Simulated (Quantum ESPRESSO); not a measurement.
Short convergence ladders for NiSi₂ (I4mm, 3 atoms in the cell)

```xyz
3
Lattice="0.0000 2.6969 2.6969 2.6969 0.0000 2.6969 2.6969 2.6969 0.0000" Properties=species:S:1:pos:R:3 pbc="T T T"
Si     1.3484     1.3484     1.3484
Si     4.0453     4.0453     4.0453
Ni     0.0000     0.0000     0.0500
```

Base method: PBE, PSlibrary ultrasoft (PBE) pseudopotentials (plane waves; Quantum ESPRESSO).

Base settings: ecutwfc = 50 Ry; ecutrho = 300 Ry; occupations = smearing; smearing = gauss; degauss = 0.0073499 Ry; potentials = {Si: Si.pbe-n-rrkjus_psl.1.0.0.UPF, Ni: Ni.pbe-n-rrkjus_psl.1.0.0.UPF}; K_POINTS = automatic 7 7 7 0 0 0; conv_thr = 1e-10 Ry; mixing_beta = 0.7.

The count of work is k-points × plane waves × bands × iterations; it is no time. 

**The k-point mesh at a smearing width of 0.05 eV**

In this ladder: degauss = 0.0036749 Ry.

The second cell is the first with its lattice scaled by 0.98.

Only quantities that move along the ladder and can be compared are tabulated.

| K_POINTS | free energy less the last step's (meV/atom) | energy of the compressed cell less the first (meV/atom) | pressure (GPa) | largest difference of a force vector from the last step's (eV/Å) | count of work / last |
|---|---|---|---|---|---|
| automatic 4 4 4 0 0 0 | 39.86 | 51.29 | 5.48 | 0.005 | 0.016 |
| automatic 6 6 6 0 0 0 | 2.26 | 52.62 | 4.90 | 0.003 | 0.045 |
| automatic 8 8 8 0 0 0 | 1.02 | 46.16 | 3.81 | 0.011 | 0.089 |
| automatic 12 12 12 0 0 0 | 0.45 | 47.95 | 4.15 | 0.001 | 0.23 |
| automatic 17 17 17 0 0 0 | -0.09 | 49.41 | 4.44 | 0.000 | 0.61 |
| automatic 21 21 21 0 0 0 | 0.00 | 49.01 | 4.36 | 0.000 | 1.0 |

Coarsest K_POINTS that holds the forces within 0.01 eV/Å of the last step, with all finer ones: automatic 12 12 12 0 0 0, at 0.23 of the last step's count of work; the step before is off by 0.011 eV/Å.

Coarsest K_POINTS that holds the pressure within 0.5 GPa of the last step, with all finer ones: automatic 12 12 12 0 0 0, at 0.23 of the last step's count of work; the step before is off by 0.55 GPa.

Coarsest K_POINTS that holds the energy of the compressed cell less the first within 2 meV/atom of the last step, with all finer ones: automatic 12 12 12 0 0 0, at 0.23 of the last step's count of work; the step before is off by 2.9 meV/atom.

**The width of Methfessel-Paxton smearing**

In this ladder: smearing = mp; K_POINTS = automatic 12 12 12 0 0 0.

Narrow widths need finer meshes than wide ones, so the last steps can hold mesh noise.

Only quantities that move along the ladder and can be compared are tabulated; pressure and forces are left out, as mesh noise rules them at narrow widths.

| degauss | free energy less the last step's (meV/atom) |
|---|---|
| 0.073499 Ry | 1.91 |
| 0.036749 Ry | -0.43 |
| 0.02205 Ry | -0.18 |
| 0.0073499 Ry | 0.00 |

Widest degauss that holds the free energy within 1 meV/atom of the last step, with all finer ones: 0.036749 Ry; the step before is off by 1.9 meV/atom.

On the base run: the starting cell has typed, rounded lattice constants, without a prior relaxation at this level. Its lattice was rescaled by up to half a per cent. One atom was moved a little off its site on purpose. Spin polarisation is off. In the base run, with a pressure of about 4 GPa the cell is away from its equilibrium volume at this level.

Left out of this page: 2 runs of the series outside the window shown, repeating another row's setting, or not comparable.
